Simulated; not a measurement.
Starting geometry of a relaxation of a model of amorphous C173H4 on silicon (001), as a machine-learned potential (CHGNet) left it. It is a model cell: composition and starting density were chosen by hand.

```
C173H4Si72
1.0
   10.94000     0.00000     0.00000
    0.00000    10.94000     0.00000
    0.00000     0.00000    25.04363
Si C H
72 173 4
Direct
  0.00290   0.99878   0.02007
  0.23997   0.31055   0.00787
  0.94118   0.59289   0.02857
  0.20209   0.80450   0.02278
  0.47925   0.02639   0.01027
  0.67655   0.33916   0.03305
  0.30892   0.57146   0.00409
  0.76320   0.70476   0.01179
  0.10030   0.13095   0.07349
  0.34934   0.38494   0.07872
  0.10272   0.65975   0.08266
  0.39529   0.86184   0.05817
  0.60335   0.15208   0.06764
  0.86898   0.40309   0.06388
  0.63233   0.61316   0.07481
  0.86316   0.90378   0.07411
  0.98460   0.26818   0.12081
  0.24472   0.00153   0.11807
  0.97204   0.77252   0.13213
  0.22985   0.51670   0.12833
  0.48008   0.25781   0.12742
  0.73068   0.02277   0.12297
  0.50166   0.74676   0.12187
  0.75313   0.49670   0.13124
  0.11672   0.37593   0.17863
  0.36387   0.11971   0.17755
  0.12524   0.88068   0.17708
  0.37393   0.62716   0.17782
  0.61633   0.37434   0.18028
  0.86741   0.13450   0.17557
  0.61933   0.87874   0.17603
  0.86949   0.62754   0.18382
  0.99202   0.00061   0.22767
  0.24309   0.24613   0.23169
  0.99679   0.49761   0.23438
  0.24756   0.74910   0.23088
  0.49299   0.99758   0.23109
  0.74293   0.24894   0.23186
  0.49348   0.49870   0.23344
  0.74006   0.75075   0.23274
  0.11770   0.11628   0.28304
  0.37199   0.36782   0.28671
  0.13143   0.61657   0.28532
  0.37345   0.86709   0.28561
  0.62302   0.11964   0.28492
  0.86944   0.36950   0.28577
  0.62355   0.61867   0.28706
  0.87527   0.86950   0.28318
  0.98880   0.23663   0.33709
  0.23395   0.98210   0.33839
  0.00260   0.73981   0.33535
  0.24828   0.48813   0.34286
  0.50612   0.24921   0.33889
  0.74778   0.98848   0.33675
  0.49571   0.73777   0.34026
  0.75001   0.49227   0.34117
  0.12430   0.34504   0.38985
  0.40150   0.08524   0.37852
  0.12130   0.84611   0.39579
  0.38583   0.60082   0.39635
  0.63228   0.36860   0.39787
  0.88142   0.09827   0.39119
  0.62677   0.86075   0.39132
  0.90037   0.59968   0.38918
  0.00965   0.98461   0.45668
  0.21833   0.16230   0.40485
  0.00000   0.50297   0.46374
  0.26496   0.73161   0.44697
  0.51425   0.99233   0.44584
  0.75597   0.19026   0.45281
  0.50840   0.48445   0.45499
  0.77139   0.73532   0.42959
  0.14412   0.17728   0.99814
  0.00417   0.68533   0.73073
  0.37339   0.32942   0.73012
  0.43840   0.90239   0.50011
  0.31788   0.86777   0.48868
  0.43805   0.46671   0.02226
  0.77323   0.15263   0.69670
  0.21389   0.69880   0.64754
  0.73983   0.41474   0.89229
  0.06220   0.14635   0.72517
  0.90607   0.11437   0.92137
  0.29760   0.35054   0.63671
  0.38016   0.07030   0.76375
  0.20466   0.91498   0.60812
  0.44715   0.39295   0.81339
  0.05999   0.27282   0.70397
  0.66719   0.66506   0.95041
  0.32941   0.56757   0.53145
  0.33943   0.69247   0.65650
  0.69090   0.11772   0.89978
  0.41287   0.76078   0.82791
  0.64269   0.87827   0.74554
  0.48255   0.05663   0.64038
  0.08269   0.88001   0.50797
  0.24960   0.90053   0.75098
  0.40099   0.73427   0.60756
  0.93210   0.50471   0.88845
  0.05499   0.61925   0.96585
  0.52333   0.84856   0.54397
  0.36267   0.24267   0.96677
  0.90376   0.64570   0.76502
  0.04200   0.31382   0.65403
  0.59036   0.64831   0.79916
  0.56359   0.61193   0.74786
  0.78619   0.33988   0.57419
  0.14640   0.84444   0.83181
  0.88616   0.37324   0.53873
  0.44093   0.42737   0.75912
  0.56746   0.96922   0.95281
  0.73533   0.55616   0.57008
  0.41190   0.65977   0.55614
  0.12278   0.51802   0.83951
  0.12286   0.75607   0.87110
  0.08457   0.29013   0.51099
  0.75692   0.02806   0.69862
  0.07000   0.34593   0.46101
  0.99090   0.49019   0.83266
  0.58419   0.85511   0.92871
  0.69093   0.84145   0.65329
  0.70456   0.70240   0.81014
  0.51308   0.23546   0.48172
  0.97174   0.88590   0.76499
  0.44768   0.86567   0.79763
  0.89257   0.03497   0.96494
  0.00901   0.33779   0.55396
  0.20988   0.90854   0.51545
  0.87433   0.87968   0.53881
  0.75912   0.93865   0.74375
  0.69383   0.97499   0.65591
  0.81102   0.09505   0.51261
  0.77726   0.87978   0.00973
  0.07365   0.21173   0.94871
  0.40261   0.45845   0.96075
  0.15289   0.52830   0.98032
  0.69187   0.45677   0.65013
  0.51011   0.70675   0.52904
  0.10448   0.58472   0.51221
  0.01526   0.99418   0.79322
  0.26805   0.14209   0.75370
  0.18903   0.35395   0.78310
  0.55807   0.73665   0.95051
  0.15408   0.78674   0.61231
  0.61661   0.40191   0.90938
  0.54557   0.17894   0.81641
  0.18054   0.08667   0.72164
  0.76864   0.55540   0.51549
  0.45483   0.22409   0.71410
  0.72307   0.77260   0.60715
  0.06627   0.73275   0.57833
  0.26393   0.51482   0.69353
  0.79489   0.52860   0.89207
  0.64537   0.78794   0.69994
  0.08927   0.36796   0.74597
  0.98623   0.11377   0.76839
  0.61325   0.08517   0.85115
  0.52210   0.32602   0.89693
  0.35908   0.32885   0.53557
  0.75619   0.22326   0.59744
  0.81387   0.72659   0.77751
  0.35921   0.73150   0.00100
  0.50745   0.28762   0.84026
  0.03427   0.13033   0.90903
  0.27777   0.26766   0.76681
  0.13072   0.93500   0.92982
  0.09542   0.01994   0.89055
  0.67615   0.03664   0.94307
  0.27803   0.94934   0.65225
  0.04105   0.33578   0.94400
  0.01769   0.59708   0.91040
  0.30158   0.39434   0.68757
  0.75271   0.34379   0.73373
  0.10859   0.62657   0.87383
  0.05470   0.79466   0.75096
  0.45769   0.54216   0.73323
  0.04373   0.37919   0.60959
  0.57395   0.90126   0.78883
  0.22138   0.98497   0.56178
  0.86356   0.47145   0.50328
  0.99963   0.82299   0.54177
  0.02620   0.48044   0.73986
  0.61802   0.95814   0.83914
  0.48116   0.65962   0.83737
  0.44707   0.84894   0.59912
  0.42989   0.17439   0.66214
  0.41366   0.56500   0.87143
  0.70467   0.64753   0.60961
  0.64904   0.90931   0.54669
  0.57372   0.63196   0.49124
  0.24012   0.43363   0.59743
  0.15804   0.17125   0.50994
  0.71994   0.35249   0.68027
  0.73939   0.23293   0.65338
  0.41040   0.95631   0.63237
  0.56488   0.47366   0.03974
  0.36570   0.58781   0.69538
  0.10986   0.80869   0.92246
  0.35234   0.11610   0.97727
  0.94278   0.37417   0.91128
  0.30677   0.43944   0.55121
  0.88159   0.18101   0.78186
  0.72633   0.64358   0.90217
  0.70033   0.63725   0.48036
  0.35208   0.46435   0.83883
  0.13073   0.40736   0.97317
  0.94720   0.52366   0.78335
  0.87310   0.98447   0.50425
  0.64304   0.85480   0.87817
  0.32776   0.21057   0.56770
  0.62876   0.65989   0.70217
  0.75106   0.11278   0.56285
  0.77822   0.98257   0.97336
  0.73013   0.44326   0.59606
  0.42064   0.33423   0.93741
  0.48539   0.14636   0.76341
  0.22807   0.61310   0.49982
  0.12374   0.50565   0.61020
  0.41145   0.57062   0.92771
  0.80464   0.18815   0.90410
  0.23046   0.07765   0.98952
  0.22231   0.45339   0.82077
  0.75729   0.84444   0.55902
  0.44050   0.68762   0.95895
  0.36050   0.94465   0.77424
  0.13515   0.10954   0.46267
  0.80653   0.22950   0.74247
  0.35709   0.23922   0.62311
  0.84589   0.85608   0.75960
  0.45040   0.33682   0.49480
  0.08128   0.60274   0.56783
  0.17107   0.82367   0.77541
  0.10084   0.74332   0.97001
  0.70077   0.74424   0.86333
  0.65795   0.02673   0.57261
  0.60673   0.03720   0.62415
  0.24282   0.12237   0.55166
  0.66912   0.58747   0.65825
  0.83189   0.31516   0.89870
  0.05849   0.58041   0.70791
  0.08846   0.96365   0.83801
  0.22362   0.96921   0.70078
  0.16365   0.96066   0.98534
  0.58513   0.14634   0.46606
  0.15459   0.57571   0.66504
  0.84906   0.17712   0.82284
  0.73851   0.41575   0.76289
  0.32557   0.77002   0.84825
  0.60592   0.45727   0.94570
```

These are PBE, scalar-relativistic without spin-orbit coupling (plane waves to 420 eV, PAW) values and carry that method's errors. Sampling: the zone centre alone; Fermi-Dirac width 0.05 eV; no spin polarisation. One k-point is coarse where levels lie close to the Fermi energy, as here: forces can move by some tenths of an eV/Å on a denser mesh. The cell may change along c alone.

Cut-offs for bonds: Si-Si 2.72 Å, Si-C 2.24 Å, Si-H 1.70 Å, C-C 1.74 Å, C-H 1.28 Å, H-H 0.90 Å.

What does the relaxation do?

The energy falls by 47 meV/atom in 40 steps, and the largest force component goes from 2.38 to 0.019 eV/Å. Self-consistency was reached. The volume changes by +1.1 %, to 3030.1 Å³ (the energy change holds a step of up to some meV/atom where a fresh plane-wave basis is taken at the new cell). Stress components of up to 2.1 GPa stay. Mean coordination at one set of cut-offs (metal atoms count anions alone where O, N, F or Cl are present; crystal and film together): Si 4.03 to 4.08, C 3.06 to 3.05, H 1.00 to 1.00. A later run seeded with moments kept them and lay lower, so this end isn't the lowest state found.

Which 6 atoms move most, and how (Å, apart from the cell's own change and a common shift)?


```json
[
 {"atom": "C177", "dx": "-0.24", "dy": "-1.16", "dz": "-0.23"},
 {"atom": "Si71", "dx": "-0.53", "dy": "0.47", "dz": "0.58"},
 {"atom": "Si66", "dx": "0.30", "dy": "0.31", "dz": "0.59"},
 {"atom": "C123", "dx": "0.31", "dy": "0.52", "dz": "-0.39"},
 {"atom": "Si7", "dx": "-0.22", "dy": "0.07", "dz": "0.54"},
 {"atom": "C104", "dx": "-0.16", "dy": "-0.48", "dz": "-0.11"}
]
```
